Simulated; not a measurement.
Consider the following.

End structure of a constructed model of the (111) surface of silicon, c(2x8) T4 adatoms (bottom of the slab: one H an atom):

```
CELL_PARAMETERS angstrom
      7.73575     0.00000     0.00000
      3.86787    13.39871     0.00000
      0.00000     0.00000    26.00000
ATOMIC_POSITIONS crystal
  Si 0.20833 0.08333 0.36585
  Si 0.33333 0.33333 0.36585
  Si 0.45833 0.58333 0.36585
  Si 0.58333 0.83333 0.36585
  Si 0.70833 0.08333 0.36585
  Si 0.83333 0.33333 0.36585
  Si 0.95833 0.58333 0.36585
  Si 0.08333 0.83333 0.36585
  Si 0.41667 0.16667 0.39622
  Si 0.54167 0.41667 0.39622
  Si 0.66667 0.66667 0.39622
  Si 0.79167 0.91667 0.39622
  Si 0.91667 0.16667 0.39622
  Si 0.04167 0.41667 0.39622
  Si 0.16667 0.66667 0.39622
  Si 0.29167 0.91667 0.39622
  Si 0.41669 0.16661 0.48855
  Si 0.55132 0.41399 0.48697
  Si 0.66676 0.66649 0.48854
  Si 0.78414 0.91388 0.48686
  Si 0.91403 0.17194 0.48686
  Si 0.03469 0.41399 0.48697
  Si 0.16374 0.67251 0.48656
  Si 0.30198 0.91388 0.48686
  Si 0.00024 0.99952 0.50309
  Si 0.12730 0.24932 0.52145
  Si 0.24978 0.50044 0.50301
  Si 0.37581 0.74937 0.52116
  Si 0.49940 0.00119 0.52170
  Si 0.62338 0.24932 0.52145
  Si 0.74931 0.50138 0.52172
  Si 0.87481 0.74937 0.52116
  Si 0.99784 0.00433 0.59093
  Si 0.10631 0.25542 0.61443
  Si 0.25113 0.49775 0.59096
  Si 0.37867 0.75502 0.61403
  Si 0.50722 0.98556 0.61467
  Si 0.63827 0.25542 0.61443
  Si 0.75458 0.49083 0.61490
  Si 0.86631 0.75502 0.61403
  Si 0.19961 0.07937 0.63442
  Si 0.32954 0.34091 0.63404
  Si 0.44389 0.57930 0.63448
  Si 0.58666 0.82668 0.65699
  Si 0.72102 0.07937 0.63442
  Si 0.83317 0.33366 0.65780
  Si 0.97681 0.57930 0.63448
  Si 0.07668 0.84664 0.63395
  Si 0.99905 0.00190 0.68440
  Si 0.25040 0.49921 0.68448
  H  0.20682 0.08282 0.30802
  H  0.33273 0.33454 0.30802
  H  0.45750 0.58266 0.30802
  H  0.58461 0.83078 0.30796
  H  0.71036 0.08282 0.30802
  H  0.83331 0.33337 0.30793
  H  0.95984 0.58266 0.30802
  H  0.08132 0.83736 0.30804
```

Slab: 58 atoms, 9.9 Å thick at the start with caps and adatoms (thin: gaps and levels are the slab's own); k 5x3x1, smearing 0.025 eV, dipole-corrected; single point; on the structure that PBE left under its start's symmetry; no spin, no spin-orbit, no U. In PBE it is, or lies within 0.01 eV a 1x1 cell of, the lowest of the 3 structures of its composition computed so far; subsurface sites and larger cells were not tried.

Problem. Give the gap of the slab on its k-mesh at the level r2SCAN, at the PBE geometry.

Solution. 0.64 eV

Problem. Predict the highest filled level below the top vacuum level from r2SCAN, at the PBE geometry.

Solution. 5.04 eV
